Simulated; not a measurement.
```xyz
20
Lattice="3.2181 0.0000 0.0000 -1.6091 2.7870 0.0000 0.0000 0.0000 26.7634" Properties=species:S:1:pos:R:3 pbc="T T T"
Mg     0.0000     1.8580    -0.0654
O      0.0000     1.8580     1.9232
Mg     1.6091     0.9290     2.5831
O      1.6091     0.9290     4.5704
Mg     0.0000     1.8580     5.2332
O      0.0000     1.8580     7.2241
Zn     1.6091     0.9290     7.9326
O      1.6091     0.9290     9.9288
Zn     0.0000     1.8580    10.6209
O      0.0000     1.8580    12.6191
Zn     1.6091     0.9290    13.3115
O      1.6091     0.9290    15.3097
Zn     0.0000     1.8580    16.0020
O      0.0000     1.8580    18.0003
Zn     1.6091     0.9290    18.6925
O      1.6091     0.9290    20.6909
Zn     0.0000     1.8580    21.3826
O      0.0000     1.8580    23.3810
Zn     1.6091     0.9290    24.0767
O      1.6091     0.9290    26.0705
```

The numbers are results of PBE (plane waves to 420 eV, PAW), not measurements. Scalar-relativistic, without spin–orbit coupling; PBE gaps are too small against experiment. Its k-point mesh 9×9×1, Fermi–Dirac width 0.01 eV.

This cell holds two materials in layers. Name them, and give its gap.

A (0001) superlattice of 3 layers of MgO and 7 of ZnO (both in the wurtzite type), in-plane lattice that of GaN; the cell holds Mg3O10Zn7 (MgO held in this type, which need not be the stable form).
```
Quantity                                                                               Result
----------------------------------------------------------------------  ---------------------
strain of bulk ZnO held on this lattice, in plane and along the normal  -1.87 %, then +1.69 %
PBE gap of the superlattice over the mesh and listed points off it                    0.96 eV
```
